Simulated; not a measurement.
The parent structure is AlB$_{2}$ (space group P6/mmm, No. 191; a = 3.007 Å, c = 3.291 Å; relaxed with 0.1 eV smearing). Axes: x lies along a and z along c of the hexagonal cell.

(Cell as relaxed with PBE.)

Levels (PAW): PBE (420 eV, without spin-orbit coupling); PBEsol (420 eV, no SOC).

Each level relaxes its own structure.

```json
[
 {"base": "volume per atom", "PBE": "8.59 Å³", "PBEsol": "8.47 Å³"},
 {"base": "lattice parameter a", "PBE": "3.007 Å", "PBEsol": "2.997 Å"},
 {"base": "band gap", "PBE": "zero", "PBEsol": "zero"}
]
```

The change: biaxial strain +1.49 %, plane normal [001], relaxed out of plane (Cartesian); in-plane vectors clamped, the third vector and the atoms free.

```tsv
quantity	PBE	PBEsol
pressure (mean of the normal stresses, compression positive)	-6.1 GPa	-6.2 GPa
out-of-plane strain	-0.06 %	-0.07 %
shortest interatomic distance	1.762 Å	1.756 Å
```

PBE's pressure lies 0.15 GPa above PBEsol's; PBE's shortest interatomic distance lies 0.006 Å above PBEsol's (0.3 %). Neither level is exact; PBEsol is the comparison here, not a measurement.

Stability against distortions was not tested. The final runs are not spin-polarised. An odd electron count without spin: AlB2.
